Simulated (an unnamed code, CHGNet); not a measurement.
For Zr2Cu (I4/mmm, No. 139), the machine-learned potential CHGNet 0.3.0 (trained on PBE and PBE+U data) gives:

| Property | Result |
|---|---|
| lattice parameter a | 3.271 Å |
| c axis length | 10.881 Å |

### Question
What does PBEsol in the unnamed code (plane waves, PAW) give for the same quantities?

### Answer

- lattice constant a: 3.186 Å (falls by 2.6 %)
- lattice parameter c: 11.057 Å (goes up by 1.6 %)

Changes are worked out from the printed values.

Unless a cell is named, each level is at its own relaxed cell (CHGNet 0.3.0 19.40, PBEsol 18.71 Å³/atom).

The unnamed code's density-functional and Hartree–Fock values are scalar-relativistic unless marked +SOC, with PAW data made under PBE.

The unnamed code is a quantum-chemistry and plane-wave program.
